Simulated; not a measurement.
Starting structure for a constructed model of the (111) surface of fcc Ir, a pseudomorphic layer of W in the host's stacking (bottom of the slab: a bare face, its two planes held).

```xyz
7
Lattice="2.7372 0.0000 0.0000 -1.3686 2.3705 0.0000 0.0000 0.0000 30.0000" Properties=species:S:1:pos:R:3 pbc="T T T"
Ir     0.0000     1.5803     8.0503
Ir     1.3686     0.7902    10.2852
Ir     0.0000     0.0000    12.5201
Ir     0.0000     1.5803    14.7550
Ir     1.3686     0.7902    16.9899
Ir     0.0000     0.0000    19.2248
W      0.0000     1.5803    21.9497
```

These are PBE (plane waves to 420 eV, PAW) values and carry that method's errors.

Model: 7-atom slab, 13.9 Å thick at the start with caps and adatoms (thin: gaps and levels are the slab's own), 16x16x1 mesh, Fermi-Dirac 0.1 eV, dipole correction, 2 atoms held, the rest relaxed; start symmetry kept, larger cells not searched; no spin, no spin-orbit, no U. Held atoms (counted from 1): 1, 2.

Question: Which atoms move most when this structure relaxes, how far, and what energy is gained?

Answer: the energy falls by 0.78 eV. It is one candidate, not shown to be the stable structure of the face. Moves over a fifth of the largest (Å, atoms counted from 1):

| atom | Δx | Δy | Δz |
|---|---|---|---|
| W7 | 0.00 | 0.00 | -0.47 |

Path of the relaxation:

```json
[
 {"step": "1", "E − E_final (eV)": "0.779", "largest force component (eV/Å)": "1.913"},
 {"step": "2", "E − E_final (eV)": "0.214", "largest force component (eV/Å)": "1.561"},
 {"step": "3", "E − E_final (eV)": "0.050", "largest force component (eV/Å)": "1.067"},
 {"step": "4", "E − E_final (eV)": "0.003", "largest force component (eV/Å)": "0.270"},
 {"step": "5", "E − E_final (eV)": "0.000", "largest force component (eV/Å)": "0.013"},
 {"step": "6", "E − E_final (eV)": "0.000", "largest force component (eV/Å)": "0.013"}
]
```
